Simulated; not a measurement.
Consider a (111) superlattice of 4 double layers of BeTe and 5 of CdS (both in the zinc blende type), in-plane lattice that of BeTe; the cell holds Be4Te4Cd5S5 (CdS held in this type, which need not be the stable form).

All values below come from PBE (plane waves to 420 eV, PAW). Scalar-relativistic, without spin–orbit coupling; with elements this heavy it can move edges by tenths of an eV. Its k-point mesh 9×9×1, Fermi–Dirac width 0.01 eV.

**Question.** Predict its period and gap.

**Answer.** 
| Property | Result |
|---|---|
| period | 31.01 Å |
| in-plane lattice vector | 4.005 Å |
| strain of bulk CdS held on this lattice, in plane and along the normal | -4.43 %, then +3.77 % |
| PBE gap of the superlattice over the mesh and listed points off it | under 0.05 eV |
| slope of the mean potential energy in BeTe | +2.0 MV/cm × e |
| slope of the mean potential energy in CdS | +0.2 MV/cm × e |
